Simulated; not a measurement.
Start of a relaxation of ZnO-ML on MoS2 (MoS2 trigonal-prismatic (1H); with S of the lower layer towards O/Zn of the upper; ZnO-ML a predicted or substrate-bound sheet, here free; layers strained to one cell):

```yaml
crystal:
  lattice:
    - [3.15398, 0.00000, 0.00000]
    - [-1.57699, 2.73143, 0.00000]
    - [0.00000, 0.00000, 24.47000]
  atoms:
    - { symbol: S, position: [0.66667, 0.33333, 0.36780] }
    - { symbol: Mo, position: [0.33333, 0.66667, 0.43155] }
    - { symbol: S, position: [0.66667, 0.33333, 0.49530] }
    - { symbol: Zn, position: [0.00000, 0.00000, 0.63220] }
    - { symbol: O, position: [0.33333, 0.66667, 0.63220] }
```

Method: PBE (plane waves to 420 eV, PAW). Spin–orbit coupling is left out; the runs are not spin-polarised. Its k-point mesh 12×12×1, Fermi–Dirac width 0.01 eV. A dipole correction is on.

Without a dispersion term the force test is met over a range of spacings. Held fixed: the whole cell; free forces relaxed under 0.012 eV/Å.

Q: What does it relax into, and how much energy is released?

A: The energy falls by 0.010 eV, and the end has space group P3m1, which the start had and the run cannot lower; the largest move of an atom within the cell is 0.293 Å (O5).

```yaml
crystal:
  lattice:
    - [3.15398, 0.00000, 0.00000]
    - [-1.57699, 2.73143, 0.00000]
    - [0.00000, 0.00000, 24.47000]
  atoms:
    - { symbol: S, position: [0.66667, 0.33333, 0.35942] }
    - { symbol: Mo, position: [0.33333, 0.66667, 0.42369] }
    - { symbol: S, position: [0.66667, 0.33333, 0.48797] }
    - { symbol: Zn, position: [0.00000, 0.00000, 0.64380] }
    - { symbol: O, position: [0.33333, 0.66667, 0.64417] }
```
